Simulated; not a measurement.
# AlN, response to strain

The reference is AlN in the zinc blende structure (space group F-43m, No. 216; a = 4.403 Å). Axes: x, y, z lie along the cube axes.

Strains are applied to the cell and any free atomic positions relax; under biaxial strain the out-of-plane vector relaxes too.

Method: PBE, PAW, cutoff 420 eV, no SOC.

Notes on the quantities. energy relative to the base: free energy F; pressure: mean of the normal stresses, compression positive.

```json
[
 {"change": "base", "volume per atom": "10.67 Å³", "smallest direct gap": "3.98 eV", "energy relative to the base": "0 meV/atom", "pressure": "0.00 GPa"},
 {"change": "biaxial strain −2.50 %, plane normal [111], relaxed out of plane", "volume per atom": "10.23 Å³", "smallest direct gap": "4.20 eV", "energy relative to the base": "+21 meV/atom", "pressure": "8.76 GPa"},
 {"change": "biaxial strain −2.08 %, plane normal [111], relaxed out of plane", "volume per atom": "10.31 Å³", "smallest direct gap": "4.17 eV", "energy relative to the base": "+14 meV/atom", "pressure": "7.18 GPa"},
 {"change": "biaxial strain −1.25 %, plane normal [111], relaxed out of plane", "volume per atom": "10.45 Å³", "smallest direct gap": "4.10 eV", "energy relative to the base": "+5.1 meV/atom", "pressure": "4.18 GPa"},
 {"change": "biaxial strain −0.83 %, plane normal [111], relaxed out of plane", "volume per atom": "10.52 Å³", "smallest direct gap": "4.06 eV", "energy relative to the base": "+2.2 meV/atom", "pressure": "2.73 GPa"},
 {"change": "biaxial strain −0.42 %, plane normal [111], relaxed out of plane", "volume per atom": "10.60 Å³", "smallest direct gap": "4.02 eV", "energy relative to the base": "+0.6 meV/atom", "pressure": "1.36 GPa"},
 {"change": "biaxial strain +0.83 %, plane normal [111], relaxed out of plane", "volume per atom": "[?]", "smallest direct gap": "3.80 eV", "energy relative to the base": "+2.1 meV/atom", "pressure": "-2.56 GPa"},
 {"change": "biaxial strain +1.25 %, plane normal [111], relaxed out of plane", "volume per atom": "10.89 Å³", "smallest direct gap": "3.70 eV", "energy relative to the base": "+4.8 meV/atom", "pressure": "-3.80 GPa"},
 {"change": "biaxial strain +1.67 %, plane normal [111], relaxed out of plane", "volume per atom": "10.97 Å³", "smallest direct gap": "[?]", "energy relative to the base": "+8.6 meV/atom", "pressure": "-4.99 GPa"},
 {"change": "biaxial strain +2.08 %, plane normal [111], relaxed out of plane", "volume per atom": "11.04 Å³", "smallest direct gap": "3.53 eV", "energy relative to the base": "+13 meV/atom", "pressure": "-6.11 GPa"}
]
```

**Question.** Complete the table.

**Answer.** 
- biaxial strain +0.83 %, plane normal [111], relaxed out of plane, volume per atom: 10.82 Å³
- biaxial strain +1.67 %, plane normal [111], relaxed out of plane, smallest direct gap: 3.61 eV

No phonon test of stability was made. This is not the structure that AlN has at room temperature and ambient pressure.
